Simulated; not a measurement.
Relaxation of the outer planes of the (11-23) surface of hcp Zn in its 1x1 cell, outermost plane spacing 0.52 Å in the ideal cut.

Calculation: PBE (plane waves to 420 eV, PAW).

Slab: 21 atoms, 10.4 Å thick at the start (thin: gaps and levels are the slab's own); k 9x6x1, smearing 0.1 eV, dipole-corrected; all atoms relaxed; no symmetry held; no spin, no spin-orbit, no U.

| plane | atoms | bulk spacing to the next (Å) | relaxed spacing (Å) | change (%) | rumpling (Å) |
|---|---|---|---|---|---|
| 1 | Zn | 0.520 | 0.033 | -93.7 | 0.00 |
| 2 | Zn | 0.520 | 0.129 | -75.3 | 0.00 |
